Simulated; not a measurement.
By hand: energy of the reaction between neutral defects in Al2O3 (corundum, R-3c)

Consider the energy of the reaction between neutral defects in Al2O3 (corundum, R-3c). Reaction: cell B + Al (fcc) → cell A. A negative value means that the right-hand side lies lower.

A: a supercell of 80 sites of Al2O3 (corundum, R-3c) with W off the lattice sites (6 O at 2.21 Å and 2 Al at 2.27 Å); spin state with PBE: no moments.

B: a supercell of 80 sites of Al2O3 (corundum, R-3c) with W on an Al site (6 O at 2.05–2.10 Å); an odd number of electrons; spin state with PBE: net moment 3.0 μB a cell.

The program with PAW potentials; structures come from PBE relaxations, nuclei static, no net charge. The program runs with its default PAW set. Larger cells are relaxed from a start prepared with the learned potential CHGNet, on a coarser mesh till forces fall under 0.03 eV/Å, which some starts already meet. A dispersion term (D3(BJ), or D4 for r2SCAN) was computed beside these levels and is taken off wherever the name lacks it. Space groups of crystals are read within 0.01 Å. Spin-orbit coupling is left out. The d electrons get no Hubbard U. No search over spin orders was made beyond those shown. Cell A has symmetry R-3 within 0.02 Å and got no random move, so less symmetric positions, which may lie lower, weren't tried. Cell B has symmetry R3 within 0.02 Å and got no random move, so less symmetric positions, which may lie lower, weren't tried.

Total energies of the cells in eV, at zero smearing width. They compare only within one column; the weights balance every element.

| cell | atoms | weight | PBE |
|---|---|---|---|
| A: Al2O3:W_i | 81 | +1 | -54928.27229 |
| B: Al2O3:W_Al | 80 | −1 | -54397.35385 |
| Al (fcc) | 1 | −1 | -537.50370 |

PBE: (-54928.27229) − (-54397.35385) − (-537.50370) = 6.585 eV.

What follows from the PBE value: Per mole of the reaction as written, 6.585 eV × 96.485 = 635.4 kJ.
